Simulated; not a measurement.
Starting structure for a constructed model of the (100) surface of fcc Ag, a pseudomorphic layer of Al in the host's stacking (bottom of the slab: a bare face, its two planes held).

```
CELL_PARAMETERS angstrom
      2.93338     0.00000     0.00000
      0.00000     2.93338     0.00000
      0.00000     0.00000    28.50000
ATOMIC_POSITIONS crystal
  Ag 0.50000 0.50000 0.28558
  Ag 0.00000 0.00000 0.35836
  Ag 0.50000 0.50000 0.43114
  Ag 0.00000 0.00000 0.50392
  Ag 0.50000 0.50000 0.57670
  Ag 0.00000 0.00000 0.64948
  Al 0.50000 0.50000 0.71442
```

Computed with PBE (plane waves to 420 eV, PAW).

Set-up: 7 atoms, 12.2 Å thick at the start; mesh 13x13x1; 0.1 eV smearing; dipole correction on; 2 atoms held, the rest relaxed; start symmetry kept, larger cells not searched; no spin, no spin-orbit, no U. Held atoms (counted from 1): 1, 2.

Problem. Which atoms move most when this structure relaxes, how far, and what energy is gained?

Solution. the energy falls by 0.013 eV. It is one candidate, not shown to be the stable structure of the face. Moves over a fifth of the largest (Å, atoms counted from 1):

```json
[
 {"atom": "Al7", "Δx": "0.00", "Δy": "0.00", "Δz": "0.15"},
 {"atom": "Ag6", "Δx": "0.00", "Δy": "0.00", "Δz": "0.05"}
]
```

Path of the relaxation:

```json
[
 {"step": "1", "E − E_final (eV)": "0.013", "largest force component (eV/Å)": "0.225"},
 {"step": "2", "E − E_final (eV)": "0.002", "largest force component (eV/Å)": "0.117"},
 {"step": "3", "E − E_final (eV)": "0.000", "largest force component (eV/Å)": "0.009"},
 {"step": "4", "E − E_final (eV)": "0.000", "largest force component (eV/Å)": "0.009"}
]
```
